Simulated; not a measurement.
The starting structures come from a database of crystals and need not be the phases stable at ambient conditions.

 Where the default PAW files enter, the runs use the earlier of the program's two default sets.

By PBEsol, the system below comes out a metal.

```
Pt
1.0
    2.76067     0.00000     0.00000
   -1.38034     2.39081     0.00000
    0.00000     0.00000     4.79213
Pt
2
Direct
  0.66667   0.33333   0.75000
  0.33333   0.66667   0.25000
```

Space group of this cell: P6_3/mmc, hcp (Mg type), a hypothetical form, as platinum is fcc at ambient conditions. The cell is taken as given; by PBEsol its mean pressure is -10.9 GPa.

Computed with PBEsol (plane waves, PAW).

The current runs along the normal of the first two printed vectors; no spin-orbit coupling. Scaled by the factor s: all lengths (ions clamped). Meshes 24×24×12 and 42×42 across the current in all rows.

```csv
s,mean pressure (GPa),ballistic conductance per area (both spins) (× 10¹⁵ S/m²)
0.98,5.1,1.74
1.00,-10.9,1.65
1.02,-21.9,?
```

Problem. Take the slope of the ballistic conductance per area (both spins) against ln s from the two given rows, extrapolate to s = 1.02, and say what the run there gives.

Solution. Slope = (1.74 − 1.65) / ln 0.98 = -4.45 × 10¹⁵ S/m². The line gives 1.65 + (-4.45) × ln 1.02 = 1.56 × 10¹⁵ S/m². The run gives 1.55 × 10¹⁵ S/m², close to the line; a difference this small is comparable to the rounding of the given values.
